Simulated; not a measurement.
H-capped Si nanowire along [100], 25 atoms a period besides the caps

Levels: PBE (plane waves to 420 eV, PAW); r2SCAN (plane waves to 500 eV, PAW); HSE06. Unmarked values and the geometry are of the first. Mesh 1×1×6. No spin polarisation. One-dimensional cell, images about 11 Å apart. An idealised model, cut from the bulk lattice. It keeps the symmetry and period of its start, so it need not be a minimum against all distortions. HSE06 ran on a 1×1×4 mesh and at PBE's edge points. Buckling under compression is shut out by symmetry and the short period.

```
Quantity                                                                                  Value
---------------------------------------------------------  ------------------------------------
period along the axis (45 atoms)                                                        5.478 Å
largest distance between nuclei across the axis                                         12.80 Å
energy over the bulk Si and H2 molecule                    +63 meV per atom other than the caps
PBE gap                                                                    2.60 eV, direct at Γ
electron mass along the axis (PBE)                                                      0.41 mₑ
hole mass along the axis (PBE)                                                           1.3 mₑ
valence and conduction edges under the vacuum level (PBE)                      5.66 and 3.06 eV
r2SCAN gap at this geometry                                                             2.87 eV
HSE06 gap at this geometry                                                              3.35 eV
axial stiffness dF/dε                                                                     55 nN
```

```xyz
45
Lattice="24.0000 0.0000 0.0000 0.0000 24.0000 0.0000 0.0000 0.0000 5.4782" Properties=species:S:1:pos:R:3 pbc="T T T"
Si     6.5412    12.0000     0.0000
Si     7.9097    10.6484     4.1201
Si     7.9097    13.3516     1.3581
Si     9.2826     9.2826    -0.0149
Si     9.2679    12.0000     2.7391
Si     9.2826    14.7174     0.0149
Si    10.6484     7.9097     4.1201
Si    10.6349    10.6349     1.3714
Si    10.6349    13.3651     4.1068
Si    10.6484    16.0903     1.3581
Si    12.0000     6.5412     0.0000
Si    12.0000     9.2679     2.7391
Si    12.0000    12.0000     0.0000
Si    12.0000    14.7321     2.7391
Si    12.0000    17.4588     0.0000
Si    13.3516     7.9097     1.3581
Si    13.3651    10.6349     4.1068
Si    13.3651    13.3651     1.3714
Si    13.3516    16.0903     4.1201
Si    14.7174     9.2826     0.0149
Si    14.7321    12.0000     2.7391
Si    14.7174    14.7174    -0.0149
Si    16.0903    10.6484     1.3581
Si    16.0903    13.3516     4.1201
Si    17.4588    12.0000     0.0000
H      5.6579    12.8646     4.6293
H      5.6579    11.1354     0.8489
H      7.0531     9.7731     3.2475
H      7.0531    14.2269     2.2307
H      8.4162     8.4162     0.8575
H      8.4162    15.5838     4.6207
H      9.7731     7.0531     3.2475
H      9.7731    16.9469     2.2307
H     12.8646     5.6579     4.6293
H     11.1354     5.6579     0.8489
H     11.1354    18.3421     4.6293
H     12.8646    18.3421     0.8489
H     14.2269     7.0531     2.2307
H     14.2269    16.9469     3.2475
H     15.5838     8.4162     4.6207
H     15.5838    15.5838     0.8575
H     16.9469     9.7731     2.2307
H     16.9469    14.2269     3.2475
H     18.3421    11.1354     4.6293
H     18.3421    12.8646     0.8489
```
